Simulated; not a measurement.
Take Yb in the fcc (Cu type) structure (space group Fm-3m, No. 225; a = 5.069 Å) as the base. Axes: x, y, z lie along the cube axes.

The values are results of Kohn–Sham DFT with the PBEsol functional, run with PAW and 420 eV plane waves, no spin-orbit coupling, not measurements.

Before the change:

The pressure is 0.0 GPa and the shortest interatomic distance is 358.4 pm.

Perturbation: the cell is stretched by 3.86 % along x with no lateral relaxation; the atoms relax in the strained cell.

### Question
Predict the new pressure, energy relative to the base and shortest interatomic distance.

### Answer
The pressure (mean of the normal stresses, compression positive) goes from zero to -0.8 GPa; the energy grows by 3.8 meV/atom; the shortest interatomic distance is still 358.4 pm.

The state of the 4f shell was not checked for lower solutions. Stability against distortions was not tested. Seeded moments were not kept for the base. The final runs are not spin-polarised.
